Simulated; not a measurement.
The starting structures come from a database of crystals and need not be the phases stable at ambient conditions.

 Where the default PAW files enter, the runs use the earlier of the program's two default sets.

**Evanescent states of CaCrO$_{4}$ (I4_1/amd, not sure to be the ambient phase, 12 atoms a cell, 13.7 Å³ an atom, -2 GPa at this level) along the normal of (100)**

Method: PBEsol (plane waves, PAW).

The gap is the functional's own, uncorrected, and κ follows it; spin-orbit coupling is left out. Mid-gap values are interpolated between the computed energies.

Energies count from the valence-band top; κ is the least over a 6×4 mesh across the current.

```tsv
E (eV)	κ (1/Å)	where
0.06	0.236	Γ
0.18	0.302	off Γ
0.30	0.347	off Γ
0.42	0.386	off Γ
0.54	[?]	off Γ
0.66	[?]	off Γ
0.78	[?]	off Γ
0.90	[?]	Γ
1.02	[?]	Γ
1.14	[?]	Γ
1.26	[?]	Γ
1.38	[?]	Γ
1.50	[?]	Γ
1.62	[?]	Γ
1.74	[?]	Γ
1.86	0.350	Γ
1.98	0.302	Γ
2.10	0.237	Γ
2.22	0.132	Γ
```

**Question.** What belongs in the gaps?

**Answer.** 
- 0.54, κ (1/Å): 0.421
- 0.66, κ (1/Å): 0.452
- 0.78, κ (1/Å): 0.480
- 0.90, κ (1/Å): 0.497
- 1.02, κ (1/Å): 0.494
- 1.14, κ (1/Å): 0.487
- 1.26, κ (1/Å): 0.476
- 1.38, κ (1/Å): 0.461
- 1.50, κ (1/Å): 0.442
- 1.62, κ (1/Å): 0.418
- 1.74, κ (1/Å): 0.388
